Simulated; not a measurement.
Base system: GeTe (space group R3m, No. 160; a = 4.1870 Å, c = 11.0604 Å (hexagonal axes); layered).

Level of theory: r2SCAN/PAW, no SOC.

For the base:

The volume per atom is 27.99 Å³.

The change: a hydrostatic pressure of 15 GPa.

Problem. Estimate the effect on the volume per atom.

Solution. The volume per atom drops by 6.14 Å³, from 27.99 Å³ to 21.85 Å³.

The mesh was chosen for an insulator and is coarse for the gapless case. Load acts through the strain it causes; cell and atoms are relaxed under it. Whether these cells are dynamically stable was not tested. No other phases were tried under pressure. The final runs are not spin-polarised. Along this pressure series the structure jumps between pressure 7 GPa and pressure 15 GPa; cells beyond that are another form of it. No dispersion term is included, though the crystal is made of layers, chains or molecules, so its spacings can come out too wide.
